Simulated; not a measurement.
Effect of biaxial strain +2.50 %, plane normal [111], relaxed out of plane on Ag2O

Base system: Ag₂O (space group Pn-3m, No. 224; a = 4.8124 Å). Axes: x, y, z lie along the cube axes.

Modification: tensile biaxial strain of 2.50 % in the plane normal to [111], as in epitaxy on a mismatched substrate; the out-of-plane cell vector and the atoms relax.

The values are results of PBE/PAW, scalar-relativistic without spin-orbit coupling, not measurements. k-mesh 7×7×7 (Γ-centred); smearing 0.05 eV (Fermi–Dirac).

The volume per atom hardly moves (18.58 Å³ against 18.59 Å³) and the space group changes from Pn-3m (No. 224) to R-3m (No. 166). The shortest interatomic distance falls by 0.007 Å to 2.077 Å and the energy goes up by 0.9 meV/atom. The pressure (mean of the normal stresses, compression positive) goes from zero to -0.3 GPa and the band gap stays zero. The out-of-plane strain is -4.75 % (rough).

Final structure (turned so that z lies along the plane normal):

```
Ag2O
1.0
    6.97589     0.00000     0.00000
    3.48794     6.04129     0.00000
    3.48794    -2.01376     2.64637
Ag O
4 2
Direct
  0.00000   0.25000   0.75000
  0.50000   0.75000   0.75000
  0.00000   0.75000   0.75000
  0.50000   0.25000   0.75000
  0.02323   0.98838   0.96515
  0.97677   0.51162   0.53485
```

Without a gap, meshes like the base's 7×7×7 leave anisotropic stresses uncertain by several tenths of a GPa, and small strain energies with them. No phonon test of stability was made. No Hubbard U is applied, and correlation can decide whether such a compound is a metal. All final runs are without spin polarisation. The zero or small gap of Ag2O can change with the level of theory.
